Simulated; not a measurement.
**Response to strain and stress in HfC**

Take HfC in the rock salt structure (space group Fm-3m, No. 225; a = 4.6514 Å; relaxed with 0.1 eV smearing) as the base. Axes: x, y, z lie along the cube axes.

Atoms relax in every strained cell; under biaxial strain the out-of-plane vector relaxes, under stress the whole cell.

Level of theory: DFT with PBE, PAW potentials and a 420 eV plane-wave cutoff, no spin-orbit coupling.

Candidates:
(a) strain tensor (xx, yy, zz, yz, xz, xy) = (+0.25, +0.96, +1.57, +0.41, −0.54, +0.41) %
(b) strain tensor (xx, yy, zz, yz, xz, xy) = (−0.69, −2.06, +1.08, +0.38, +0.38, +0.41) %
(c) 2 GPa uniaxial tension along z
(d) isotropic strain −4.59 %
(e) isotropic strain −0.45 %

Notes on the quantities. energy relative to the base: free energy F.

Task: Order them by energy relative to the base, lowest first.

Result: (c) 2 GPa uniaxial tension along z (+0.3 meV/atom), (e) isotropic strain −0.45 % (+1.7 meV/atom), (a) strain tensor (xx, yy, zz, yz, xz, xy) = (+0.25, +0.96, +1.57, +0.41, −0.54, +0.41) % (+9.7 meV/atom), (b) strain tensor (xx, yy, zz, yz, xz, xy) = (−0.69, −2.06, +1.08, +0.38, +0.38, +0.41) % (+12 meV/atom), (d) isotropic strain −4.59 % (+200 meV/atom)

Only the symmetry that the load breaks is released, and stability is untested. So far from ambient conditions the real material may have changed phase.
